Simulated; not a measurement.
The starting structures come from a database of crystals and need not be the phases stable at ambient conditions.

By PBEsol, the system below comes out a metal.

Number of open channels a spin (the run has no spin polarisation) at the Fermi level over the two-dimensional zone of TiRh (Pm-3m, CsCl type, 2 atoms a cell, 15.1 Å³ an atom, -8 GPa at this level), current along the normal of (110), in fractions of the in-plane reciprocal vectors; no spin-orbit coupling.

Calculation: PBEsol (plane waves, PAW).

```
|440444444888444444488844444404|
|466444444884444444448844444466|
|866444444444488888444444444466|
|696244444488888888888444444269|
|666964444488488888488444446966|
|666664444448844444884444446666|
|666666424444484448444442466666|
|666666662244444444444226666666|
|666666664224440004442246666666|
|666666664442000000024446666666|
|666666664444000000044446666666|
|666666664442000000024446666666|
|666666664224440004442246666666|
|666666662244444444444226666666|
|666666424444484448444442466666|
|666664444448844444884444446666|
|666964444488488888488444446966|
|696244444488888888888444444269|
|866444444444488888444444444466|
|466444444884444444448844444466|
|440444444888444444488844444404|
|440044444888444444488844444004|
```
Scale: ten equal steps from 0 (start of '0') to 5 (end of '9'), in the order '0123456789'; x runs from -0.500 to 0.467, y from -0.500 (bottom) to 0.455 (top).

Q: The cell's area is 13.72 Å². Estimate the mean number of channels and the conductance per area of one spin.

A: Mean 2.43 channels, 5 % of the zone closed; G/A = 3.874 × 10⁻⁵ S × 2.43 / 13.72 Å² = 0.69 × 10¹⁵ S/m².
